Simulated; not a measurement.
Cell A: ZnSe (zinc blende, F-43m), 2 atoms in the cell, k-point mesh 10×10×10 on the run's own vectors.
```cif
data_Se4Zn4
_chemical_formula_sum 'Zn4 Se4'
_space_group_name_H-M_alt 'F-43m'
_space_group_IT_number 216
_space_group_name_Hall 'F -4 2 3'
_cell_length_a 5.73176
_cell_length_b 5.73176
_cell_length_c 5.73176
_cell_angle_alpha 90.000
_cell_angle_beta 90.000
_cell_angle_gamma 90.000
loop_
_atom_site_label
_atom_site_type_symbol
_atom_site_symmetry_multiplicity
_atom_site_Wyckoff_symbol
_atom_site_fract_x
_atom_site_fract_y
_atom_site_fract_z
_atom_site_occupancy
Zn1 Zn 4 a 0.00000 0.00000 0.00000 1
Se1 Se 4 c 0.25000 0.25000 0.25000 1
```
(The calculation used a cell of 2 atoms; values per cell refer to that cell.)

Cell B: ZnTe (zinc blende, F-43m), 2 atoms in the cell, k-point mesh 10×10×10 on the run's own vectors.
```cif
data_TeZn
_chemical_formula_sum 'Zn1 Te1'
_space_group_name_H-M_alt 'P 1'
_space_group_IT_number 1
_cell_length_a 4.36995
_cell_length_b 4.36995
_cell_length_c 4.36995
_cell_angle_alpha 60.000
_cell_angle_beta 60.000
_cell_angle_gamma 60.000
loop_
_space_group_symop_operation_xyz
  'x, y, z'
loop_
_atom_site_label
_atom_site_type_symbol
_atom_site_fract_x
_atom_site_fract_y
_atom_site_fract_z
_atom_site_occupancy
Zn1 Zn 0.00000 0.00000 0.00000 1
Te1 Te 0.25000 0.25000 0.25000 1
```

Cell C: CdTe (zinc blende, F-43m), 2 atoms in the cell, k-point mesh 10×10×10 on the run's own vectors.
Space group F-43m (No. 216); a = 6.6193 Å, b = 6.6193 Å, c = 6.6193 Å, α = 90.00°, β = 90.00°, γ = 90.00°

```
atom  site  symmetry       x       y       z
----  ----  --------  ------  ------  ------
Cd      4a      -43m  0.0000  0.0000  0.0000
Te      4d      -43m  0.7500  0.7500  0.7500
```
(The calculation used a cell of 2 atoms; values per cell refer to that cell.)

Plane-wave PAW calculations with the program, its default PAW set, cutoff 420 eV. The structures are at rest with PBE; other levels are single points on them. HSE06 runs on coarser k-point meshes, which give the PBE gaps of the finer ones within 0.03 eV. Neutral cells; Fermi-Dirac smearing of at most 0.05 eV in the solids, energies taken to zero width. The lattices are those relaxed with PBE, so at other levels the solids can be strained. The runs are scalar-relativistic, without spin-orbit coupling. A dispersion term ran beside these levels; it doesn't touch the electrons. Gaps are highest filled to lowest empty Kohn-Sham level on the run's k-point mesh, states of defects and surfaces included; edges off the mesh make the true gap smaller, and under 0.08 eV counts as none.

**Question.** Order them by band gap (eV) (highest first) at the level HSE06.

**Answer.** A (2.26), B (2.07), C (1.42)
